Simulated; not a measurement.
Starting geometry of a relaxation of a model of amorphous Si₂₄C₄₀, as a machine-learned potential (CHGNet) and a short ab initio anneal left it, thermal displacements included (the thermostat lags, so the frame can be far hotter than the set 300 K). It is a model cell: composition and starting density were chosen by hand, and all elements were melted together.

```yaml
crystal:
  lattice:
    - [8.85182, 0.00000, 0.00000]
    - [0.00000, 8.85182, 0.00000]
    - [0.00000, 0.00000, 8.85182]
  atoms:
    - { symbol: Si, position: [0.52622, 0.10232, 0.09734] }
    - { symbol: Si, position: [0.65620, 0.82271, 0.62003] }
    - { symbol: Si, position: [0.46277, 0.92375, 0.27747] }
    - { symbol: Si, position: [0.68702, 0.67235, 0.36922] }
    - { symbol: Si, position: [0.96835, 0.32203, 0.98184] }
    - { symbol: Si, position: [0.40772, 0.88584, 0.68582] }
    - { symbol: Si, position: [0.31300, 0.47493, 0.98487] }
    - { symbol: Si, position: [0.30013, 0.27279, 0.23997] }
    - { symbol: Si, position: [0.28303, 0.73238, 0.15392] }
    - { symbol: Si, position: [0.26622, 0.12984, 0.74224] }
    - { symbol: Si, position: [0.00689, 0.04808, 0.26104] }
    - { symbol: Si, position: [0.08800, 0.34327, 0.49077] }
    - { symbol: Si, position: [0.84626, 0.37055, 0.67288] }
    - { symbol: Si, position: [0.12888, 0.01349, 0.95765] }
    - { symbol: Si, position: [0.90451, 0.98683, 0.71696] }
    - { symbol: Si, position: [0.01262, 0.66061, 0.39573] }
    - { symbol: Si, position: [0.72074, 0.80615, 0.01091] }
    - { symbol: Si, position: [0.52931, 0.61823, 0.06009] }
    - { symbol: Si, position: [0.17787, 0.79471, 0.64203] }
    - { symbol: Si, position: [0.70556, 0.53113, 0.80651] }
    - { symbol: Si, position: [0.37930, 0.66485, 0.41421] }
    - { symbol: Si, position: [0.99826, 0.66530, 0.98496] }
    - { symbol: Si, position: [0.47296, 0.20049, 0.52867] }
    - { symbol: Si, position: [0.18675, 0.45134, 0.74118] }
    - { symbol: C, position: [0.87903, 0.76684, 0.68898] }
    - { symbol: C, position: [0.77014, 0.39976, 0.08733] }
    - { symbol: C, position: [0.66850, 0.87778, 0.40901] }
    - { symbol: C, position: [0.88827, 0.24396, 0.49255] }
    - { symbol: C, position: [0.59122, 0.42446, 0.30439] }
    - { symbol: C, position: [0.85159, 0.71359, 0.85160] }
    - { symbol: C, position: [0.88277, 0.22761, 0.81191] }
    - { symbol: C, position: [0.19886, 0.57554, 0.32267] }
    - { symbol: C, position: [0.17463, 0.41996, 0.30914] }
    - { symbol: C, position: [0.31255, 0.11726, 0.93595] }
    - { symbol: C, position: [0.85271, 0.56789, 0.29428] }
    - { symbol: C, position: [0.38297, 0.51784, 0.78283] }
    - { symbol: C, position: [0.77706, 0.41552, 0.26933] }
    - { symbol: C, position: [0.52855, 0.54620, 0.70926] }
    - { symbol: C, position: [0.67156, 0.46693, 0.99448] }
    - { symbol: C, position: [0.31726, 0.99602, 0.37453] }
    - { symbol: C, position: [0.24108, 0.28021, 0.58635] }
    - { symbol: C, position: [0.20069, 0.08296, 0.32316] }
    - { symbol: C, position: [0.54264, 0.64077, 0.57199] }
    - { symbol: C, position: [0.78773, 0.08860, 0.86434] }
    - { symbol: C, position: [0.87065, 0.70758, 0.16415] }
    - { symbol: C, position: [0.30247, 0.86145, 0.49349] }
    - { symbol: C, position: [0.11861, 0.81595, 0.07164] }
    - { symbol: C, position: [0.72768, 0.07300, 0.15773] }
    - { symbol: C, position: [0.82861, 0.08888, 0.02815] }
    - { symbol: C, position: [0.52416, 0.57318, 0.26979] }
    - { symbol: C, position: [0.62481, 0.98914, 0.89792] }
    - { symbol: C, position: [0.85608, 0.08995, 0.53351] }
    - { symbol: C, position: [0.99811, 0.12433, 0.06907] }
    - { symbol: C, position: [0.49170, 0.30203, 0.33344] }
    - { symbol: C, position: [0.37016, 0.26136, 0.03292] }
    - { symbol: C, position: [0.02436, 0.50420, 0.62739] }
    - { symbol: C, position: [0.77242, 0.01825, 0.42308] }
    - { symbol: C, position: [0.01698, 0.67837, 0.61206] }
    - { symbol: C, position: [0.11038, 0.47578, 0.93717] }
    - { symbol: C, position: [0.82573, 0.26913, 0.34126] }
    - { symbol: C, position: [0.78341, 0.11945, 0.29051] }
    - { symbol: C, position: [0.00250, 0.82054, 0.22905] }
    - { symbol: C, position: [0.10000, 0.97057, 0.74063] }
    - { symbol: C, position: [0.58224, 0.90877, 0.77587] }
```

Computed with PBE, scalar-relativistic without spin-orbit coupling (plane waves to 420 eV, PAW). Sampling: one k-point at (1/4, 1/4, 1/4); Fermi-Dirac width 0.05 eV; no spin polarisation. The cell may change its volume and shape.

Neighbours within Si-Si 2.66 Å, Si-C 2.20 Å, C-C 1.80 Å count as bonded.

Question: What does the relaxation do?

Answer: The energy falls by 170 meV/atom in 26 steps, and the largest force component goes from 7.15 to 0.021 eV/Å. Self-consistency was reached. The volume changes by -0.4 %, to 690.5 Å³ (the energy change holds a step of up to some meV/atom where a fresh plane-wave basis is taken at the new cell). Stress components of up to 0.0 GPa stay. Mean coordination at one set of cut-offs (metal atoms count anions alone where O, N, F or Cl are present): Si 4.33 to 4.42, C 3.50 to 3.55. A later run seeded with moments lost them.

Question: How do the atoms move (Å, apart from the cell's own change and a common shift)?

Answer: 
```json
[
 {"atom": "Si6", "dx": "0.04", "dy": "0.97", "dz": "-0.33"},
 {"atom": "Si23", "dx": "-0.24", "dy": "0.49", "dz": "0.24"},
 {"atom": "Si24", "dx": "0.06", "dy": "0.49", "dz": "-0.11"},
 {"atom": "Si10", "dx": "-0.40", "dy": "0.20", "dz": "0.04"},
 {"atom": "C58", "dx": "-0.33", "dy": "0.12", "dz": "-0.27"},
 {"atom": "C41", "dx": "0.02", "dy": "0.29", "dz": "0.27"},
 {"atom": "Si1", "dx": "0.07", "dy": "-0.15", "dz": "-0.34"},
 {"atom": "C48", "dx": "0.00", "dy": "0.30", "dz": "-0.19"},
 {"atom": "Si7", "dx": "0.15", "dy": "-0.30", "dz": "-0.07"},
 {"atom": "C64", "dx": "-0.20", "dy": "0.16", "dz": "-0.15"},
 {"atom": "C40", "dx": "-0.11", "dy": "-0.23", "dz": "0.13"},
 {"atom": "Si21", "dx": "0.03", "dy": "-0.10", "dz": "0.26"},
 {"atom": "C34", "dx": "-0.19", "dy": "0.20", "dz": "-0.01"},
 {"atom": "Si14", "dx": "0.11", "dy": "-0.22", "dz": "0.09"},
 {"atom": "C25", "dx": "-0.22", "dy": "0.05", "dz": "-0.11"},
 {"atom": "C55", "dx": "0.00", "dy": "-0.22", "dz": "0.09"},
 {"atom": "Si9", "dx": "0.13", "dy": "-0.17", "dz": "0.10"},
 {"atom": "C56", "dx": "-0.12", "dy": "0.11", "dz": "-0.16"},
 {"atom": "Si19", "dx": "-0.12", "dy": "-0.10", "dz": "0.16"},
 {"atom": "Si11", "dx": "0.04", "dy": "-0.21", "dz": "0.01"},
 {"atom": "Si4", "dx": "-0.07", "dy": "-0.05", "dz": "0.20"},
 {"atom": "C36", "dx": "0.16", "dy": "-0.02", "dz": "0.14"},
 {"atom": "C63", "dx": "0.09", "dy": "-0.05", "dz": "0.18"},
 {"atom": "C44", "dx": "0.10", "dy": "-0.15", "dz": "0.09"},
 {"atom": "C30", "dx": "-0.09", "dy": "-0.11", "dz": "-0.14"},
 {"atom": "C46", "dx": "0.07", "dy": "-0.08", "dz": "0.15"},
 {"atom": "Si16", "dx": "0.01", "dy": "0.05", "dz": "-0.18"},
 {"atom": "Si8", "dx": "0.03", "dy": "-0.17", "dz": "0.07"},
 {"atom": "Si18", "dx": "0.07", "dy": "-0.06", "dz": "0.16"},
 {"atom": "C62", "dx": "0.01", "dy": "-0.08", "dz": "-0.16"},
 {"atom": "C49", "dx": "0.13", "dy": "-0.13", "dz": "0.04"},
 {"atom": "C35", "dx": "-0.10", "dy": "0.12", "dz": "-0.08"},
 {"atom": "C57", "dx": "0.05", "dy": "-0.04", "dz": "-0.16"},
 {"atom": "Si17", "dx": "0.01", "dy": "-0.08", "dz": "-0.15"},
 {"atom": "C43", "dx": "0.05", "dy": "-0.15", "dz": "0.01"},
 {"atom": "Si3", "dx": "0.15", "dy": "0.02", "dz": "-0.03"},
 {"atom": "C47", "dx": "0.11", "dy": "-0.10", "dz": "0.06"},
 {"atom": "Si22", "dx": "0.07", "dy": "-0.11", "dz": "-0.08"},
 {"atom": "Si20", "dx": "0.08", "dy": "-0.10", "dz": "0.06"},
 {"atom": "C45", "dx": "0.05", "dy": "-0.07", "dz": "-0.12"},
 {"atom": "C54", "dx": "-0.04", "dy": "-0.04", "dz": "0.13"},
 {"atom": "C39", "dx": "0.06", "dy": "-0.06", "dz": "0.11"},
 {"atom": "C26", "dx": "0.12", "dy": "-0.06", "dz": "0.05"},
 {"atom": "C61", "dx": "-0.07", "dy": "0.12", "dz": "-0.02"},
 {"atom": "C50", "dx": "0.04", "dy": "0.00", "dz": "0.13"},
 {"atom": "Si12", "dx": "0.00", "dy": "0.13", "dz": "-0.02"},
 {"atom": "C38", "dx": "0.04", "dy": "0.06", "dz": "0.10"},
 {"atom": "C53", "dx": "0.03", "dy": "-0.12", "dz": "0.02"},
 {"atom": "Si13", "dx": "0.09", "dy": "-0.06", "dz": "-0.05"},
 {"atom": "C42", "dx": "0.02", "dy": "-0.07", "dz": "0.09"},
 {"atom": "C33", "dx": "0.10", "dy": "-0.05", "dz": "-0.02"},
 {"atom": "Si5", "dx": "-0.01", "dy": "-0.10", "dz": "0.04"},
 {"atom": "C51", "dx": "0.07", "dy": "0.02", "dz": "-0.07"},
 {"atom": "C52", "dx": "0.00", "dy": "-0.08", "dz": "-0.06"},
 {"atom": "C37", "dx": "-0.07", "dy": "0.00", "dz": "-0.07"},
 {"atom": "Si2", "dx": "-0.04", "dy": "-0.08", "dz": "-0.02"},
 {"atom": "C59", "dx": "0.07", "dy": "-0.05", "dz": "0.02"},
 {"atom": "Si15", "dx": "0.03", "dy": "0.03", "dz": "-0.07"},
 {"atom": "C60", "dx": "-0.04", "dy": "0.05", "dz": "0.03"},
 {"atom": "C28", "dx": "-0.06", "dy": "0.02", "dz": "-0.02"},
 {"atom": "C29", "dx": "-0.05", "dy": "-0.04", "dz": "-0.01"},
 {"atom": "C32", "dx": "0.03", "dy": "0.03", "dz": "-0.03"},
 {"atom": "C31", "dx": "0.03", "dy": "-0.01", "dz": "0.05"},
 {"atom": "C27", "dx": "-0.03", "dy": "0.04", "dz": "-0.01"}
]
```
